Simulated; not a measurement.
## PBE-D3(BJ) against r2SCAN+rVV10: TiSe2, two layers a cell, second turned by 180° and shifted by a/√3 one way, start P6_3mc

Start from TiSe2 in the CdI2 type structure (space group P-3m1, No. 164; a = 3.481 Å, c = 5.872 Å; layered, stacked along the Cartesian z axis).

(Cell as relaxed with PBE-D3(BJ).)

Levels (PAW): PBE-D3(BJ) (420 eV, no spin-orbit coupling); r2SCAN+rVV10 (500 eV, spin-orbit coupling left out).

Each level relaxes its own structure.

```json
[
 {"base": "volume per atom", "PBE-D3(BJ)": "20.54 Å³", "r2SCAN+rVV10": "22.02 Å³"},
 {"base": "lattice parameter a", "PBE-D3(BJ)": "6.578 bohr", "r2SCAN+rVV10": "6.696 bohr"},
 {"base": "band gap", "PBE-D3(BJ)": "zero", "r2SCAN+rVV10": "zero"}
]
```

One thing is altered: the layers are restacked (two layers a cell, second turned by 180° and shifted by a/√3 one way, start P6_3mc; a/√3 is a third of the long diagonal of a hexagonal layer's cell, and shifts in brackets are in units of the in-plane vectors) and relaxed.

| quantity | PBE-D3(BJ) | r2SCAN+rVV10 |
|---|---|---|
| shortest interatomic distance | 4.796 bohr | 4.813 bohr |
| energy relative to the base (σ→0) (to 0.01 eV only: unlike meshes or grids) | +0.01 eV/atom | +0.01 eV/atom |
| band gap | zero | zero |

PBE-D3(BJ)'s shortest interatomic distance lies 0.0177 bohr below r2SCAN+rVV10's (0.4 %); the two agree on the energy relative to the base and band gap. Neither level is exact; r2SCAN+rVV10 is the comparison here, not a measurement.

No phonon test of stability was made. All final runs are without spin polarisation. The zero or small gap of TiSe2 can change with the level of theory.
